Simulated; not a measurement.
Fluorite HfO2 (high-temperature phase) was calculated with PBE (PAW).

Run with plane-wave cutoff 500 eV, 12×12×1 k mesh (along the axes of the cell as run), gaussian smearing 0.02 eV, scalar-relativistic PAW data made under PBE.

Task: Predict the ionisation potential of the slab.

Result: 
- ionisation potential of the slab = 6.82 eV

Note: symmetry holds this phase in the static calculation, where it need not be a minimum; held by symmetry at 0 K, a high-temperature phase can be a saddle point.

Spin–orbit coupling is not included.
